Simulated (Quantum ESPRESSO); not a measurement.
Worked example: self-consistent single point of AlTlF4 (P1, 6 atoms in the cell) in Quantum ESPRESSO.

Computed with LDA (PZ), GBRV 1.5 ultrasoft (LDA) pseudopotentials (plane waves; Quantum ESPRESSO).

The change in words: atoms moved at random. Reference geometry:
```yaml
crystal:
  lattice:
    - [3.63601, 0.00000, 0.00000]
    - [0.00000, 3.63601, 0.00000]
    - [0.00000, 0.00000, 6.30565]
  atoms:
    - { symbol: Al, position: [0.00000, 0.00000, 0.00000] }
    - { symbol: Tl, position: [0.50000, 0.50000, 0.50000] }
    - { symbol: F, position: [0.00000, 0.00000, 0.71859] }
    - { symbol: F, position: [0.00000, 0.00000, 0.28141] }
    - { symbol: F, position: [0.50000, 0.00000, 0.00000] }
    - { symbol: F, position: [0.00000, 0.50000, 0.00000] }
```

Reference input (self-consistent single point, DFT, LDA (PZ), plane waves, GBRV 1.5 ultrasoft (LDA) pseudopotentials): ecutwfc = 40 Ry; ecutrho = 200 Ry; occupations = fixed; potentials = {Al: al_lda_v1.uspp.F.UPF, Tl: tl_lda_v1.2.uspp.F.UPF, F: f_lda_v1.4.uspp.F.UPF}; K_POINTS = automatic 9 9 5 0 0 0; nbnd = 26; conv_thr = 1e-10 Ry; mixing_beta = 0.3. This run's input differs from it in these lines:

```diff
@@ -9,5 +9,3 @@
 &SYSTEM
-   ibrav = 6
-   A = 3.6360100000
-   C = 6.3056500000
+   ibrav = 0
    nat = 6
@@ -27,9 +25,13 @@
 F     18.9984  f_lda_v1.4.uspp.F.UPF
+CELL_PARAMETERS {angstrom}
+   3.6360100000     0.0000000000     0.0000000000
+   0.0000000000     3.6360100000     0.0000000000
+   0.0000000000     0.0000000000     6.3056500000
 ATOMIC_POSITIONS {angstrom}
-Al    0.0000000000    0.0000000000    0.0000000000
-Tl    1.8180050000    1.8180050000    3.1528250000
-F     0.0000000000    0.0000000000    4.5311770335
-F     0.0000000000    0.0000000000    1.7744729665
-F     1.8180050000    0.0000000000    0.0000000000
-F     0.0000000000    1.8180050000    0.0000000000
+Al    0.0229650392   -0.0523730880    0.0201528574
+Tl    1.8259315018    1.8794572050    3.1201428160
+F    -0.0330767830    0.0127223990    4.5447657093
+F    -0.0398143095   -0.0167365540    1.7919585339
+F     1.9098433406    0.0082064746    0.0069046867
+F    -0.0498387891    1.8047299275   -0.0254432977
 K_POINTS {automatic}
```

Output, abridged:

```
     Self-consistent Calculation

     iteration #  1     ecut=    40.00 Ry     beta= 0.30

     negative rho (up, down):  4.813E-02 0.000E+00

     total energy              =    -346.30654142 Ry
     estimated scf accuracy    <       0.70202017 Ry

     iteration #  2     ecut=    40.00 Ry     beta= 0.30

     negative rho (up, down):  4.802E-02 0.000E+00

     total energy              =    -346.39892735 Ry
     estimated scf accuracy    <       0.05439712 Ry

     iteration #  3     ecut=    40.00 Ry     beta= 0.30

     negative rho (up, down):  4.786E-02 0.000E+00

     total energy              =    -346.40341210 Ry
     estimated scf accuracy    <       0.01245440 Ry

   [... 7 blocks of this kind left out ...]

     iteration # 11     ecut=    40.00 Ry     beta= 0.30

     negative rho (up, down):  4.758E-02 0.000E+00

     total energy              =    -346.40431628 Ry
     estimated scf accuracy    <          1.2E-09 Ry

     iteration # 12     ecut=    40.00 Ry     beta= 0.30

     negative rho (up, down):  4.757E-02 0.000E+00
     End of self-consistent calculation

     Number of k-points >= 100: set verbosity='high' to print the bands.

     highest occupied, lowest unoccupied level (ev):     3.6053    7.8623

!    total energy              =    -346.40431628 Ry
     estimated scf accuracy    <          5.0E-11 Ry

     convergence has been achieved in  12 iterations

     negative rho (up, down):  4.757E-02 0.000E+00

     Forces acting on atoms (cartesian axes, Ry/au):

     atom    1 type  1   force =     0.02737577    0.02212400   -0.01549961
     atom    2 type  2   force =     0.00065956   -0.00006416    0.00542573
     atom    3 type  3   force =     0.01402631   -0.00483008   -0.00317570
     atom    4 type  3   force =     0.01470993   -0.00083752   -0.00081803
     atom    5 type  3   force =    -0.07856433   -0.00447764    0.00478874
   [... lines left out ...]
     Total force =     0.094208     Total SCF correction =     0.000017
   [... lines left out ...]

     negative rho (up, down):  4.757E-02 0.000E+00
          total   stress  (Ry/bohr**3)                   (kbar)     P=      -32.40
  -0.00020923  -0.00000184   0.00000049          -30.78       -0.27        0.07
  -0.00000184  -0.00023284   0.00001819           -0.27      -34.25        2.68
   0.00000049   0.00001819  -0.00021859            0.07        2.68      -32.16

   JOB DONE.
```

The run converged in 12 iterations. Against the reference run the free energy goes up by 22.5 meV/atom, the pressure goes from -3.70 to -3.24 GPa, the largest force goes from 0.043 to 2.027 eV/Å and the gap on the mesh goes from 4.291 to 4.257 eV.

The starting cell comes from a database of computed structures (which also holds hypothetical and non-ambient phases and stackings), without a prior relaxation at this level. For this run, on top of that: atoms moved at random. Spin-orbit coupling is off. With a pressure of about -3 GPa the cell is away from its equilibrium volume at this level. Forces in this geometry exceed 1 eV/Å.

Cost on one core of a shared machine: roughly 2 min.
